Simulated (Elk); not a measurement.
# A short convergence ladder for Na (Im-3m, 1 atom in the cell)

```
Na
1.0
   -2.14065     2.14065     2.14065
    2.14065    -2.14065     2.14065
    2.14065     2.14065    -2.14065
Na
1
Cartesian
  0.00000   0.00000   0.00000
```

Base method: Elk with PBE, all-electron FP-LAPW, Elk's shipped species files, LAPW+lo basis.

Base settings: xctype = 20; rgkmax = 8; stype = 3; swidth = 0.00367493 Ha; ngridk = 4 4 4; gmaxvr = 14 1/bohr; nxoapwlo = 1.

**The density cutoff**

The second cell is the first with its lattice scaled by 0.98.

The mesh stays at the base's, so the ladder's end is converged at best in this setting alone. For a metal, 4 4 4 is too coarse for energy differences of about 1 meV/atom: the last column shows how the difference settles with gmaxvr, but neither its size nor its sign tells whether Na favours the compressed cell.

Only quantities that move along the ladder and can be compared are tabulated.

| gmaxvr | free energy less the last step's (meV/atom) | energy of the compressed cell less the first (meV/atom) |
|---|---|---|
| 7.3 1/bohr | -0.66 | 0.80 |
| 8.1 1/bohr | 0.00 | 0.58 |
| 8.9 1/bohr | 0.12 | 0.95 |
| 10.3 1/bohr | 0.00 | 0.99 |
| 11.5 1/bohr | -0.06 | 1.03 |
| 12.6 1/bohr | -0.02 | 0.93 |
| 14 1/bohr | -0.02 | 0.98 |
| 14.5 1/bohr | 0.00 | 0.95 |

Coarsest gmaxvr that holds the energy of the compressed cell less the first within 0.2 meV/atom of the last step, with all finer ones: 8.9 1/bohr; the step before is off by 0.38 meV/atom.

Coarsest gmaxvr that holds the free energy within 0.5 meV/atom of the last step, with all finer ones: 8.1 1/bohr; the step before is off by 0.66 meV/atom.

On the base run: the starting cell has typed, rounded lattice constants, without a prior relaxation at this level. Its lattice was rescaled by up to half a per cent. Values depend on the basis (sphere radii, cutoffs, local orbitals), which need not be converged. Without a gap this mesh is coarse (it stands for a supercell whose shortest vector is 15 Å).

Left out of this page: 2 runs of the series outside the window shown, repeating another row's setting, or not comparable.
